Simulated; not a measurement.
A 33-atom cell of Cl interstitial in fcc Ag, charge 0, off equilibrium (a step of a relaxation). Computed with PBE, PAW (plane waves to 420 eV). 6×6×6 shifted k-points, no spin polarisation. The relaxation began from host sites. No random moves were made, so the site's symmetry is held. Other starts of this defect can end lower.

```
33
Lattice="8.297 0.000 0.000 0.000 8.297 0.000 0.000 0.000 8.297" Properties=species:S:1:pos:R:3 pbc="T T T"
Ag    -0.013    -0.013    -0.027
Ag    -0.226     2.300     1.848
Ag     2.300    -0.226     1.848
Ag     2.087     2.087    -0.027
Ag    -0.226    -0.226     4.375
Ag    -0.013     2.087     6.249
Ag     2.087    -0.013     6.249
Ag     2.300     2.300     4.375
Ag    -0.003     4.201    -0.053
Ag    -0.013     6.196     2.061
Ag     2.087     4.175     2.061
Ag     2.077     6.170    -0.053
Ag    -0.013     4.175     4.162
Ag    -0.003     6.170     6.275
Ag     2.077     4.201     6.275
Ag     2.087     6.196     4.162
Ag     4.201    -0.003    -0.053
Ag     4.175     2.087     2.061
Ag     6.196    -0.013     2.061
Ag     6.170     2.077    -0.053
Ag     4.175    -0.013     4.162
Ag     4.201     2.077     6.275
Ag     6.170    -0.003     6.275
Ag     6.196     2.087     4.162
Ag     4.151     4.151    -0.003
Ag     4.201     6.170     2.071
Ag     6.170     4.201     2.071
Ag     6.220     6.220    -0.003
Ag     4.201     4.201     4.151
Ag     4.151     6.220     6.226
Ag     6.220     4.151     6.226
Ag     6.170     6.170     4.151
Cl     1.037     1.037     3.111
```

Problem. Which atoms (counted from 1) feel the largest forces, and how much energy is released by the end of this relaxation?

Solution. 
| atom | Fx | Fy | Fz | size (eV/Å) |
|---|---|---|---|---|
| Ag2 | -1.42 | 1.42 | -1.42 | 2.45 |
| Ag3 | 1.42 | -1.42 | -1.42 | 2.45 |
| Ag8 | 1.42 | 1.42 | 1.42 | 2.45 |
| Ag5 | -1.42 | -1.42 | 1.42 | 2.45 |
Relaxation lowers the energy by 0.64 eV.
